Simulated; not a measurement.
Start of a relaxation of (GaSb)7/(InAs)7 zinc blende (110) superlattice on GaSb (the substrate's cell is 0.3 % off cubic on its mesh, so the two in-plane strains differ):

```
CELL_PARAMETERS angstrom
      4.39963     0.00000     0.00000
      0.00000     6.20110     0.00000
      0.00000     0.00000    30.67115
ATOMIC_POSITIONS crystal
  Ga 0.00000 0.00000 0.00000
  Sb 0.50000 0.25000 0.00000
  Ga 0.50000 0.50000 0.07172
  Sb 0.00000 0.75000 0.07172
  Ga 0.00000 0.00000 0.14345
  Sb 0.50000 0.25000 0.14345
  Ga 0.50000 0.50000 0.21517
  Sb 0.00000 0.75000 0.21517
  Ga 0.00000 0.00000 0.28689
  Sb 0.50000 0.25000 0.28689
  Ga 0.50000 0.50000 0.35861
  Sb 0.00000 0.75000 0.35861
  Ga 0.00000 0.00000 0.43034
  Sb 0.50000 0.25000 0.43034
  In 0.50000 0.50000 0.50176
  As 0.00000 0.75000 0.50176
  In 0.00000 0.00000 0.57290
  As 0.50000 0.25000 0.57290
  In 0.50000 0.50000 0.64403
  As 0.00000 0.75000 0.64403
  In 0.00000 0.00000 0.71517
  As 0.50000 0.25000 0.71517
  In 0.50000 0.50000 0.78630
  As 0.00000 0.75000 0.78630
  In 0.00000 0.00000 0.85744
  As 0.50000 0.25000 0.85744
  In 0.50000 0.50000 0.92857
  As 0.00000 0.75000 0.92857
```

Calculation: PBE (plane waves to 420 eV, PAW). Scalar-relativistic, without spin–orbit coupling. Its k-point mesh 7×5×1, Fermi–Dirac width 0.01 eV.

Held fixed: cell quantities a, b, angles; free forces relaxed under 0.02 eV/Å.

**Question.** What does it relax into, and how much energy is released?

**Answer.** The energy falls by 0.361 eV, and the end has space group Pmm2, which the start had and the run cannot lower.

```
CELL_PARAMETERS angstrom
      4.39963     0.00000     0.00000
      0.00000     6.20110     0.00000
      0.00000     0.00000    30.66839
ATOMIC_POSITIONS crystal
  Ga 0.00000 0.98226 0.99877
  Sb 0.50000 0.23180 0.00107
  Ga 0.50000 0.48032 0.07232
  Sb 0.00000 0.73117 0.07097
  Ga 0.00000 0.98013 0.14302
  Sb 0.50000 0.23104 0.14373
  Ga 0.50000 0.48045 0.21517
  Sb 0.00000 0.73146 0.21517
  Ga 0.00000 0.98013 0.28731
  Sb 0.50000 0.23104 0.28661
  Ga 0.50000 0.48032 0.35801
  Sb 0.00000 0.73117 0.35937
  Ga 0.00000 0.98226 0.43157
  Sb 0.50000 0.23180 0.42927
  In 0.50000 0.51785 0.50249
  As 0.00000 0.76729 0.50051
  In 0.00000 0.02041 0.57214
  As 0.50000 0.26866 0.57349
  In 0.50000 0.52013 0.64438
  As 0.00000 0.76912 0.64362
  In 0.00000 0.01955 0.71517
  As 0.50000 0.26818 0.71517
  In 0.50000 0.52013 0.78596
  As 0.00000 0.76912 0.78672
  In 0.00000 0.02041 0.85820
  As 0.50000 0.26866 0.85684
  In 0.50000 0.51785 0.92785
  As 0.00000 0.76729 0.92982
```
